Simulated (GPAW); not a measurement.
Worked example: self-consistent single point of AlAgS₂ (I-42d, 8 atoms in the cell) in GPAW.

Method of the run: PBEsol, LCAO sz(dzp), GPAW PAW datasets PBEsol (made by gpaw-setup) in GPAW.

```
CELL_PARAMETERS angstrom
     -2.84750     2.84750     5.13000
      2.84750    -2.84750     5.13000
      2.84750     2.84750    -5.13000
ATOMIC_POSITIONS crystal
  Ag 0.00000 0.00000 0.00000
  Ag 0.75000 0.25000 0.50000
  Al 0.50000 0.50000 0.00000
  Al 0.25000 0.75000 0.50000
  S  0.37500 0.42500 0.55000
  S  0.57500 0.12500 0.95000
  S  0.87500 0.82500 0.45000
  S  0.17500 0.62500 0.05000
```

Reference input (self-consistent single point, DFT PBEsol, plane waves, GPAW PAW datasets PBEsol (made by gpaw-setup)): mode = pw; ecut = 550 eV; xc = PBEsol; kpts = 4 4 4; mesh shift (steps) = 0 0 0; occupations.name = methfessel-paxton; occupations.width = 0.272 eV; occupations.order = 0; nbands = -16; convergence.forces = 0.001 eV/Å; symmetry.symmorphic = false; symmetry.tolerance = 0.0005. This run's input differs from it in these lines:

```diff
@@ -1,3 +1,2 @@
 from ase import Atoms
-from ase.units import GPa
 from gpaw import GPAW
@@ -18,3 +17,5 @@
 
-calc = GPAW(mode={'name': 'pw', 'ecut': 550},
+calc = GPAW(mode='lcao',
+            h=0.2,
+            basis='sz(dzp)',
             xc='PBEsol',
@@ -22,3 +23,2 @@
             occupations={'name': 'methfessel-paxton', 'width': 0.272, 'order': 0},
-            nbands=-16,
             convergence={'forces': 0.001},
@@ -34,4 +34,2 @@
 print(forces.round(5))
-stress = atoms.get_stress()
-print('Stress (GPa, Voigt):', (stress / GPa).round(4))
```

Log, with long lists cut:

```
     iter     time        total  log10-change:
                         energy   eigst   dens  force
iter:   1 --:--:--   -31.056184        c
iter:   2 --:--:--   -30.849498        c -1.32
iter:   3 --:--:--   -29.874919        c -1.36
iter:   4 --:--:--   -29.851059        c -1.85
iter:   5 --:--:--   -29.809013        c -1.94
iter:   6 --:--:--   -29.807825        c -2.79
iter:   7 --:--:--   -29.806106c       c -2.87
iter:   8 --:--:--   -29.806105c       c -3.67
iter:   9 --:--:--   -29.806036c       c -3.77
iter:  10 --:--:--   -29.806036c       c -4.40c
iter:  11 --:--:--   -29.806036c       c -4.44c -4.49c
Converged after 11 iterations.

Dipole moment: (-3.950130, 0.163312, 3.318883) |e|*Ang

Energy contributions relative to reference atoms: (reference = -345598.987927)

Kinetic:       +100.891393
Potential:      -87.032433
External:        +0.000000
XC:             -44.860201
Entropy (-ST):   -0.000110
Local:           +1.195259
SIC:             +0.000000
--------------------------
Free energy:    -29.806090
Extrapolated:   -29.806036

Showing only first 2 kpts
 Kpt  Band  Eigenvalues  Occupancy
  0    30      4.73056    2.00000
  0    31      4.97840    1.99964
  0    32      6.20315    0.00515
  0    33      8.42122    0.00000

  1    30      4.66589    2.00000
  1    31      4.70371    2.00000
  1    32      7.74711    0.00000
  1    33      9.34311    0.00000

Fermi level: 5.66515

Gap: 1.225 eV
Transition (v -> c):
   [... lines left out ...]
No difference between direct/indirect transitions
Energy (eV): -29.806036

Forces in eV/Ang:
  0 Ag    0.00000    0.00000    0.00000
  1 Ag    0.00000    0.00000    0.00000
  2 Al    0.00000    0.00000    0.00000
  3 Al    0.00000    0.00000    0.00000
  4 S    -1.35755    0.00000    0.00000
  5 S     0.00000    1.35755    0.00000
  6 S     1.35755   -0.00000   -0.00000
  7 S    -0.00000   -1.35755   -0.00000
```

The run converged in 11 iterations. Against the reference run the free energy goes up by 1.07 eV/atom and the largest force goes from 0.705 to 1.358 eV/Å. The full log also holds: “site-packages/gpaw/utilities/gpts.py:44: UserWarning: Initial realspace grid (24,24,20) inconsistent with symmetries.”. The full log also holds: “site-packages/gpaw/utilities/gpts.py:71: UserWarning: Using symmetrized grid: (24,24,24).”.

The starting cell comes from a database of published, mostly measured structures (it also holds non-ambient and calculated ones), without a prior relaxation at this level. Values carry the incompleteness of an atom-centred basis. The largest force exceeds 1 eV/Å in this single-zeta basis, but not with plane waves in the same geometry.

Cost on one core of a shared machine: roughly 4 min.
